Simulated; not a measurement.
1T (CdI2-type) MgCl2 was calculated with dielectric-dependent PBEsol hybrid (plane waves, PAW).

Settings: plane-wave cutoff 460 eV, 9×9×4 k mesh (along the axes of the cell as run), Fermi–Dirac smearing 0.01 eV, scalar-relativistic PAW data made under PBE.

Cell (measured lattice):

```cif
data_Cl2Mg
_chemical_formula_sum 'Cl2 Mg1'
_space_group_name_H-M_alt 'P-3m1'
_space_group_IT_number 164
_space_group_name_Hall '-P 3 2"'
_cell_length_a 3.64100
_cell_length_b 3.64100
_cell_length_c 5.92700
_cell_angle_alpha 90.000
_cell_angle_beta 90.000
_cell_angle_gamma 120.000
loop_
_atom_site_label
_atom_site_type_symbol
_atom_site_symmetry_multiplicity
_atom_site_Wyckoff_symbol
_atom_site_fract_x
_atom_site_fract_y
_atom_site_fract_z
_atom_site_occupancy
Cl1 Cl 2 d 0.33333 0.66667 0.23000 1
Mg1 Mg 1 a 0.00000 0.00000 0.00000 1
```

Q: Estimate the band gap that the calculation returns.

A: 
* **band gap**: 8.38 eV (direct)

Note: cell and atoms aren't relaxed at this level (largest force component 0.18 eV/Å, pressure -1.1 GPa).

Static lattice: no zero-point or thermal effects.

It cost around 2.8 core-minutes (rough) of CPU time.
